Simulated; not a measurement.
Migration barriers of interstitials in oxides: PBE bands (plane waves to 420 eV, PAW, climbing-image NEB) beside r2SCAN single points (500 eV) at the PBE geometries. Forward barriers of single hops from the lowest site run, static nuclei, no finite-size correction. The rows are a random draw from the bands that converged and passed our checks of state and shape. Saddle orders were checked for a part of the study's bands only and are not shown. Charge states are imposed. Spin-orbit coupling is left out.

| Defect | Route | Hop (Å), direction in the unit cell | End over start, densest mesh run (eV) | Cell and PBE mesh | r2SCAN k-points | PBE (eV) |
|---|---|---|---|---|---|---|
| interstitial Na in tetragonal SrTiO3, charge +1 | Na moves farthest | 2.74 along (-0.30, 0.30, 0.19) | 0.18 | 80 sites, one k-point at (0.250, 0.250, 0.250) | same mesh | 0.84 |
| interstitial Al in alpha quartz, charge +3 | Al moves farthest | 1.82 along (-0.03, -0.01, -0.33) | 0.00 | 72 sites, Γ | same mesh | 0.31 |
| interstitial Ag in tetragonal SrTiO3, charge +1 | Ag moves farthest | 2.77 along (0.50, 0.00, -0.01) | 0.00 | 80 sites, one k-point at (0.250, 0.250, 0.250) | same mesh | 1.37 |
| interstitial F in polar orthorhombic HfO2, charge -1 | F moves farthest | 2.28 along (0.32, -0.28, 0.11) | 0.00 | 96 sites, Γ | same mesh | 0.89 |
| interstitial Lu in monoclinic HfO2, charge +3 | Lu moves farthest | 3.46 along (0.00, 0.42, -0.50) | 0.00 | 96 sites, Γ | same mesh | 4.09 |
| interstitial Na in wurtzite ZnO, charge +1 | Na moves farthest | 2.50 along (0.40, 0.59, -0.34) | 0.80 | 72 sites, one k-point at (0.125, 0.250, 0.250) | same mesh | 1.03 |
| interstitial K in beta Ga2O3, charge +1 | K moves farthest | 3.29 along (-0.13, 0.00, -0.55) | 0.06 | 120 sites, Γ | same mesh | 2.72 |
| interstitial Cu in wurtzite ZnO, charge +1 | Cu moves farthest | 1.74 along (-0.01, 0.49, 0.11) | 0.32 | 72 sites, one k-point at (0.125, 0.250, 0.250) | same mesh | 0.51 |

### Question
What does r2SCAN give for each row, and how does it differ from PBE over these rows?

### Answer
In the order of the rows: 0.87, 0.35, 1.48, 0.95, 4.20, 1.09, 2.70, 0.59 eV. Against PBE it lies higher in 7 of 8 rows and lower in 0 (differences over 0.03 eV). The mean difference is +0.06 eV (median +0.06) and the mean size 0.06 eV; the largest, +0.11 eV, is in row 5.
